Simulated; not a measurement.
Band offset of MgO/LiF (001) on MgO by the potential line-up, from a (001) superlattice of 6 layers of MgO and 6 of LiF (both in the rock salt type), in-plane lattice that of MgO; the cell holds Mg6O6Li6F6. Offsets are the edge of LiF less that of MgO.

Methods: PBE (plane waves to 420 eV, PAW); HSE06 (plane waves to 420 eV, PAW). Geometries and values that name no level are of the first. No spin–orbit coupling; PBE gaps are too small against experiment. Its k-point mesh 8×8×1, Fermi–Dirac width 0.01 eV. HSE06 ran on meshes of its own (6×6×1, 7×7×5); its edges and gaps are taken over the mesh and over extra points off it, mostly where PBE has its edges.

```tsv
quantity (eV)	MgO	LiF
valence edge over the bulk's mean potential (HSE06)	3.639	-2.889
conduction edge over the same (HSE06)	9.813	7.660
```

In the superlattice the mean electrostatic potential energy in LiF lies +3.354 eV against that in MgO (PBE).

Task: Work out the offsets and the type of alignment.

Result: Valence: -2.889 − (3.639) + (+3.354) = -3.17 eV. Conduction: 7.660 − (9.813) + (+3.354) = +1.20 eV. The junction is type I (straddling).
